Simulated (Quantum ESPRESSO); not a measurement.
Worked example: self-consistent single point of BaO (Fm-3m, 2 atoms in the cell) in Quantum ESPRESSO.

Level of theory: PBEsol, PseudoDojo standard norm-conserving (PBESOL) pseudopotentials (plane waves; Quantum ESPRESSO).

```yaml
crystal:
  lattice:
    - [0.00000, 2.79318, 2.79318]
    - [2.79318, 0.00000, 2.79318]
    - [2.79318, 2.79318, 0.00000]
  atoms:
    - { symbol: Ba, position: [0.00000, 0.00000, 0.00000] }
    - { symbol: O, position: [0.50000, 0.50000, 0.50000] }
```

Reference input (self-consistent single point, DFT, PBEsol, plane waves, PseudoDojo standard norm-conserving (PBESOL) pseudopotentials): ecutwfc = 85 Ry; occupations = fixed; potentials = {Ba: Ba.upf, O: O.upf}; K_POINTS = automatic 8 8 8 1 1 1; nbnd = 12; conv_thr = 1e-09 Ry. This run's input differs from it in these lines:

```diff
@@ -13,2 +13,3 @@
   ecutwfc = 85
+  ecutrho = 170
   occupations = 'fixed'
```

The program printed (abridged):

```
     Self-consistent Calculation

     iteration #  1     ecut=    85.00 Ry     beta= 0.70

     total energy              =     -88.83662603 Ry
     estimated scf accuracy    <       0.67127361 Ry

     iteration #  2     ecut=    85.00 Ry     beta= 0.70

     total energy              =     -88.55703364 Ry
     estimated scf accuracy    <       3.53450595 Ry

     iteration #  3     ecut=    85.00 Ry     beta= 0.70

     total energy              =     -89.19879073 Ry
     estimated scf accuracy    <       0.04056521 Ry

   [... 8 blocks of this kind left out ...]

     iteration # 12     ecut=    85.00 Ry     beta= 0.70

     total energy              =     -89.19716938 Ry
     estimated scf accuracy    <          3.3E-09 Ry

     iteration # 13     ecut=    85.00 Ry     beta= 0.70
     End of self-consistent calculation

     highest occupied, lowest unoccupied level (ev):     8.1059   10.3593

!    total energy              =     -89.19716939 Ry
     estimated scf accuracy    <          3.7E-11 Ry

     convergence has been achieved in  13 iterations

     Forces acting on atoms (cartesian axes, Ry/au):

     atom    1 type  1   force =     0.00000000    0.00000000    0.00000000
     atom    2 type  2   force =     0.00000000    0.00000000    0.00000000

     Total force =     0.000000     Total SCF correction =     0.000000

          total   stress  (Ry/bohr**3)                   (kbar)     P=      -17.39
  -0.00011818   0.00000000   0.00000000          -17.39        0.00        0.00
   0.00000000  -0.00011818   0.00000000            0.00      -17.39        0.00
   0.00000000   0.00000000  -0.00011818            0.00        0.00      -17.39

   JOB DONE.
```

The run converged in 13 iterations. Against the reference run the free energy goes down by 36.5 meV/atom, the pressure goes from -3.76 to -1.74 GPa and the gap on the mesh goes from 2.196 to 2.253 eV. These shifts are numerical errors: 170 Ry is only twice ecutwfc, where the reference run takes the default of four times (340 Ry), so the charge density is truncated. The lower energy is not a better one.

The starting cell comes from a database of computed structures (which also holds hypothetical and non-ambient phases and stackings), without a prior relaxation at this level. Its lattice was rescaled by a random factor within 2.5 % of one. The shifted mesh does not hold Γ, so a gap read on it misses any band edge there.
